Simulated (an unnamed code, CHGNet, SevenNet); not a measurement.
TaN (P-62m, No. 189): properties by level of theory

```tsv
level (code)	lattice constant a (Å)	c axis length (Å)
CHGNet 0.3.0	…	2.903
CHGNet-r²SCAN	5.207	2.914
SevenNet-0	…	2.928
SevenNet-l3i5	5.236	…
PBE-D3(BJ) (unnamed code)	5.188	2.904
r²SCAN+rVV10 (unnamed code)	5.189	2.905
```

Task: Complete the blanks.

Result: 
- CHGNet 0.3.0, lattice constant a (Å): 5.250
- SevenNet-0, lattice constant a (Å): 5.226
- SevenNet-l3i5, c axis length (Å): 2.925

The unnamed code's density-functional and Hartree–Fock values are scalar-relativistic unless marked +SOC, with PAW data made under PBE.

Computed values are for the static lattice.

The unnamed code is a program for electronic structure.
